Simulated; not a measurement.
# A computed series for Na: response to strain

Base system: Na in the bcc (W type) structure (space group Im-3m, No. 229; relaxed with 0.1 eV smearing).

```
Na
1.0
   -2.08673     2.08673     2.08673
    2.08673    -2.08673     2.08673
    2.08673     2.08673    -2.08673
Na
1
Direct
  0.00000   0.00000   0.00000
```

Cartesian axes are those of the cell as printed.

Strains are applied to the cell and any free atomic positions relax.

The values are results of an electronic-structure code, PBEsol, PAW, cutoff 420 eV, without spin-orbit coupling, not measurements.

Notes on the quantities. pressure: mean of the normal stresses, compression positive; energy relative to the base: free energy F.

```csv
variant,pressure,energy relative to the base,shortest interatomic distance
base,0.0 GPa,0 meV/atom,6.830 bohr
uniaxial strain ε_zz = −3.00 %,0.3 GPa,+1.0 meV/atom,6.762 bohr
uniaxial strain ε_zz = −2.50 %,0.2 GPa,+0.7 meV/atom,6.774 bohr
uniaxial strain ε_zz = −2.00 %,0.2 GPa,+0.4 meV/atom,6.785 bohr
uniaxial strain ε_zz = −1.50 %,0.1 GPa,+0.2 meV/atom,6.796 bohr
uniaxial strain ε_zz = −1.00 %,0.1 GPa,+0.1 meV/atom,6.807 bohr
uniaxial strain ε_zz = +1.00 %,-0.1 GPa,+0.1 meV/atom,6.853 bohr
uniaxial strain ε_zz = +1.50 %,-0.1 GPa,+0.2 meV/atom,6.864 bohr
uniaxial strain ε_zz = +2.00 %,-0.1 GPa,+0.4 meV/atom,[?]
uniaxial strain ε_zz = +2.50 %,-0.2 GPa,+0.6 meV/atom,6.887 bohr
```

Q: Some entries are withheld; estimate them.

A: 
- uniaxial strain ε_zz = +2.00 %, shortest interatomic distance: 6.876 bohr

Stability against distortions was not tested.
